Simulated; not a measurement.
## SnTe under a change: biaxial strain +1.67 %, plane normal [111], relaxed out of plane

Consider SnTe in the rock salt structure (space group Fm-3m, No. 225; a = 6.2891 Å). Axes: x, y, z lie along the cube axes.

One thing is altered: biaxial strain +1.67 %, plane normal [111], relaxed out of plane (Cartesian); in-plane vectors clamped, the third vector and the atoms free.

All numbers come from DFT with PBEsol, PAW potentials and a 420 eV plane-wave cutoff, scalar-relativistic without spin-orbit coupling. Settings: 13×13×13 k-points, 0.05 eV Fermi–Dirac smearing.

The volume per atom increases by 0.494 Å³ to 31.59 Å³ and the space group goes from Fm-3m (No. 225) to R-3m (No. 166). The energy goes up by 3.7 meV/atom and the pressure (mean of the normal stresses, compression positive) goes from zero to -0.7 GPa. The band gap changes from 0.16 eV to zero (uncertain: the edges found look like a band crossing or inverted bands; the base alone) and the out-of-plane strain is -1.72 % (rough).

Final structure (turned so that z lies along the plane normal):

```yaml
crystal:
  lattice:
    - [4.52134, 0.00000, 0.00000]
    - [2.26067, 3.91560, 0.00000]
    - [2.26067, -1.30520, 3.56858]
  atoms:
    - { symbol: Sn, position: [0.00000, 0.00000, 0.00000] }
    - { symbol: Te, position: [0.00000, 0.50000, 0.50000] }
```

Without a gap, meshes like the base's 13×13×13 leave anisotropic stresses uncertain by several tenths of a GPa, and small strain energies with them. Spin-orbit coupling, missing from the scalar runs, can matter with Te. No phonon test of stability was made. The atoms sit on inversion centres, where symmetry keeps the forces at zero, so the polar distortion that SnTe can show at low temperature was not tried. The final runs are not spin-polarised. A zero or small gap of SnTe can be the functional's error rather than a property of the material.
